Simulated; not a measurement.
Consider the following.

```
CELL_PARAMETERS angstrom
     -2.70926     2.70926     5.38840
      2.70926    -2.70926     5.38840
      2.70926     2.70926    -5.38840
ATOMIC_POSITIONS crystal
  Zn 0.00000 0.00000 0.00000
  Zn 0.75000 0.25000 0.50000
  Si 0.50000 0.50000 0.00000
  Si 0.25000 0.75000 0.50000
  P  0.87500 0.85758 0.48258
  P  0.14242 0.62500 0.01742
  P  0.37500 0.39242 0.51742
  P  0.60758 0.12500 0.98258
```

No spin polarisation.

Calculations: Kohn–Sham DFT with the PBE functional, run with PAW and 420 eV plane waves, spin-orbit coupling left out. k-mesh 9×9×9 (Γ-centred); smearing 0.05 eV (Fermi–Dirac).

Problem. Predict the electron mass, pressure, gap character and valence-band top at Γ.

Solution. The electron mass is 0.65 mₑ along x, 0.27 mₑ across (off the special points), the pressure (mean of the normal stresses, compression positive) is -1.81 GPa and the gap character is indirect, Γ → M–S (33 % along). The valence-band top at Γ (three highest levels, from the VBM) is 0.00, -0.02, -0.02 eV.

The cells carry an imposed strain or load. Effective masses come from finite differences of ±0.01 Å⁻¹. Stability against distortions was not tested. The cell was made from ZnSiP$_{2}$ in the chalcopyrite structure (space group I-42d, No. 122) by this change: uniaxial strain ε_zz = +2.25 %.
